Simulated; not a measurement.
## CdSe: uniaxial strain ε_zz = −1.00 %

Base system: CdSe in the zinc blende structure (space group F-43m, No. 216; a = 6.196 Å). Axes: x, y, z lie along the cube axes.

Perturbation: uniaxial strain ε_zz = −1.00 %, all other strain components held at zero, atoms relaxed at fixed cell.

All numbers come from DFT with PBE, PAW potentials and a 420 eV plane-wave cutoff, scalar-relativistic without spin-orbit coupling. Settings: 9×9×9 k-points, 0.05 eV Fermi–Dirac smearing.

Space group: I-4m2 (No. 119) (base F-43m (No. 216))
Shortest interatomic distance: 2.674 Å (base 2.683 Å)
Energy relative to the base (free energy F): +0.5 meV/atom
Pressure (mean of the normal stresses, compression positive): 0.45 GPa (base -0.01 GPa)
Band gap: 0.50 eV (base 0.49 eV)
Gap character: direct at Γ (base direct at Γ)
Electron mass: 0.054 mₑ (at Γ) (base 0.052 mₑ (at Γ))
Valence-band top at Γ (three highest levels, from the VBM): 0.00, -0.03, -0.03 eV (base 0.00, 0.00, 0.00 eV)
Stress (xx, yy, zz, yz, xz, xy; compression positive): (0.39, 0.39, 0.56, 0.00, 0.00, 0.00) GPa

Masses are band curvatures over ±0.01 Å⁻¹ around the edge. Stability against distortions was not tested. k-point labels follow each cell's own Brillouin zone.
